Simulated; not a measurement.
# A computed series for BN: pressure series

Consider BN in the h-BN type structure (space group P6_3/mmc, No. 194).

```cif
data_B2N2
_chemical_formula_sum 'B2 N2'
_space_group_name_H-M_alt 'P 1'
_space_group_IT_number 1
_cell_length_a 2.50644
_cell_length_b 2.50644
_cell_length_c 6.61469
_cell_angle_alpha 90.000
_cell_angle_beta 90.000
_cell_angle_gamma 120.000
loop_
_space_group_symop_operation_xyz
  'x, y, z'
loop_
_atom_site_label
_atom_site_type_symbol
_atom_site_fract_x
_atom_site_fract_y
_atom_site_fract_z
_atom_site_occupancy
B1 B 0.33333 0.66667 0.25000 1
B2 B 0.66667 0.33333 0.75000 1
N1 N 0.33333 0.66667 0.75000 1
N2 N 0.66667 0.33333 0.25000 1
```

Cell and atoms are relaxed at each pressure.

All numbers come from PBE-D3(BJ)/PAW, without spin-orbit coupling.

Notes on the quantities. band gap:  lowest empty minus highest filled level found on the k-mesh and the band path; enthalpy: H = E + PV relative to the base's energy.

| change | band gap | volume per atom | enthalpy |
|---|---|---|---|
| base | 4.24 eV | 9.00 Å³ | – |
| P = −1 GPa | 4.31 eV | 9.43 Å³ | -0.06 eV/atom |
| P = 1.8 GPa | 4.16 eV | 8.56 Å³ | +0.10 eV/atom |
| P = 4.2 GPa | 4.09 eV | 8.18 Å³ | +0.22 eV/atom |
| P = 9 GPa | 4.04 eV | 7.70 Å³ | +0.46 eV/atom |
| P = 18 GPa | 3.95 eV | 7.12 Å³ | +0.88 eV/atom |
| P = 30 GPa | 3.86 eV | 6.63 Å³ | +1.39 eV/atom |
| P = 45 GPa | 3.72 eV | 6.24 Å³ | +1.99 eV/atom |
| P = 60 GPa | 3.64 eV | 5.94 Å³ | +2.56 eV/atom |

Semilocal Kohn–Sham gaps tend to fall short of experiment. No symmetry-breaking start was tried, so stability is untested. The cell may lie outside the range where this phase exists.
